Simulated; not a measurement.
We look at the energy of configuration A over configuration B. The value is E(A) − E(B).

Cell A: a slab of WC (P-6m2) cut along (0001), 37 atoms, hexagonal cell of 8.77 Å (66.5 Å²), symmetry P3m1 within 0.02 Å, 5.1 Å thick under 17 Å of vacuum, in-plane vectors held at the crystal's; planes from bottom to top: W9 | C9 | W9 | C9 | W, its two faces unlike (dipole correction applied); added, foreign or displaced atoms, above the top plane: W bound to 3 C at 1.91 Å; spin state with PBE: run without spin, k-point mesh 3×3×1.
```
CELL_PARAMETERS angstrom
      8.76609     0.00000     0.00000
     -4.38304     7.59165     0.00000
      0.00000     0.00000    21.95382
ATOMIC_POSITIONS crystal
  W  0.00027 0.99973 0.36897
  C  0.11020 0.22177 0.42838
  W  0.99968 0.00032 0.49972
  C  0.11381 0.22357 0.55000
  W  0.00027 0.33388 0.36897
  C  0.11163 0.55659 0.42993
  W  0.99968 0.33269 0.49972
  C  0.11009 0.55352 0.54978
  W  0.99979 0.66656 0.36980
  C  0.11163 0.88837 0.42993
  W  0.99660 0.66497 0.49959
  C  0.11009 0.88991 0.54978
  W  0.33344 0.00021 0.36980
  C  0.44419 0.22172 0.43006
  W  0.33503 0.00340 0.49959
  C  0.44604 0.22541 0.55874
  W  0.33324 0.33328 0.36916
  C  0.44419 0.55581 0.43006
  W  0.33024 0.33179 0.49730
  C  0.44604 0.55396 0.55874
  W  0.33344 0.66656 0.36980
  C  0.44341 0.88837 0.42993
  W  0.33503 0.66497 0.49959
  C  0.44648 0.88991 0.54978
  W  0.66612 0.99973 0.36897
  C  0.77823 0.22177 0.42838
  W  0.66731 0.00032 0.49972
  C  0.77643 0.22357 0.55000
  W  0.66672 0.33328 0.36916
  C  0.77828 0.55581 0.43006
  W  0.66821 0.33179 0.49730
  C  0.77459 0.55396 0.55874
  W  0.66672 0.66676 0.36916
  C  0.77823 0.88980 0.42838
  W  0.66821 0.66976 0.49730
  C  0.77643 0.88619 0.55000
  W  0.55556 0.44444 0.60177
```

Cell B: a slab of WC (P-6m2) cut along (0001), 37 atoms, hexagonal cell of 8.77 Å (66.5 Å²), symmetry P3m1 within 0.02 Å, 5.3 Å thick under 17 Å of vacuum, in-plane vectors held at the crystal's; planes from bottom to top: W9 | C9 | W9 | C9 | W, its two faces unlike (dipole correction applied); added, foreign or displaced atoms, above the top plane: W bound to 3 C at 1.94 Å; spin state with PBE: run without spin, k-point mesh 3×3×1.
```
CELL_PARAMETERS angstrom
      8.76609     0.00000     0.00000
     -4.38304     7.59165     0.00000
      0.00000     0.00000    21.95382
ATOMIC_POSITIONS crystal
  W  0.99871 0.99936 0.36948
  C  0.11163 0.22248 0.42837
  W  0.00067 0.00091 0.49958
  C  0.12534 0.22934 0.55704
  W  0.99871 0.33269 0.36948
  C  0.11085 0.55581 0.42945
  W  0.00067 0.33309 0.49958
  C  0.11230 0.55436 0.54929
  W  0.00000 0.66667 0.36927
  C  0.11085 0.88838 0.42945
  W  0.00000 0.66667 0.49835
  C  0.11230 0.89127 0.54929
  W  0.33398 0.99936 0.36948
  C  0.44418 0.22248 0.42837
  W  0.33357 0.00091 0.49958
  C  0.43733 0.22934 0.55704
  W  0.33333 0.33333 0.36583
  C  0.44418 0.55503 0.42837
  W  0.33333 0.33333 0.49063
  C  0.43733 0.54132 0.55704
  W  0.33398 0.66796 0.36948
  C  0.44301 0.88817 0.43026
  W  0.33357 0.66600 0.49958
  C  0.44153 0.88743 0.55094
  W  0.66667 0.00000 0.37095
  C  0.77850 0.22366 0.43026
  W  0.66667 0.00000 0.50204
  C  0.77923 0.22514 0.55094
  W  0.66731 0.33269 0.36948
  C  0.77829 0.55581 0.42945
  W  0.66576 0.33309 0.49958
  C  0.77539 0.55436 0.54929
  W  0.66731 0.66796 0.36948
  C  0.77850 0.88817 0.43026
  W  0.66576 0.66600 0.49958
  C  0.77923 0.88743 0.55094
  W  0.33333 0.33333 0.60852
```

Computed with an electronic-structure code (plane waves, PAW), its PAW set soft_1, cutoff 420 eV, 500 eV for r2SCAN. The structures are at rest with PBE, within the held lattices; other levels are single points on them. Neutral cells; Fermi-Dirac smearing of at most 0.05 eV in the solids, energies taken to zero width. The lattices are those relaxed with PBE, so at other levels the solids can be strained, which adds to the spread. Larger cells are relaxed from a start prepared with the learned potential CHGNet, on a coarser mesh till forces fall under 0.03 eV/Å, which some starts already meet. A dispersion term (D3(BJ), or D4 for r2SCAN) was computed beside these levels and is taken off wherever the name lacks it. Space groups of crystals are read within 0.01 Å. Nuclei at rest; no vibrational terms. The structures are the rest points that the relaxations reached, not proven lowest. The runs are scalar-relativistic, without spin-orbit coupling. No correction for cell size. Cell A has symmetry P3m1 within 0.02 Å and got no random move, so less symmetric positions, which may lie lower, weren't tried. Cell B has symmetry P3m1 within 0.02 Å and got no random move, so less symmetric positions, which may lie lower, weren't tried.

Q: Estimate the value that r2SCAN returns for this input.

A: -1.93 eV for A less B, so A lies lower.

Q: How does the value move with the functional?

A: 
```tsv
Functional	value (eV)	less r2SCAN
PBE	-1.84	0.09
```

The levels shown span 0.09 eV, from r2SCAN (-1.93) to PBE (-1.84).

The program is an electronic-structure code.
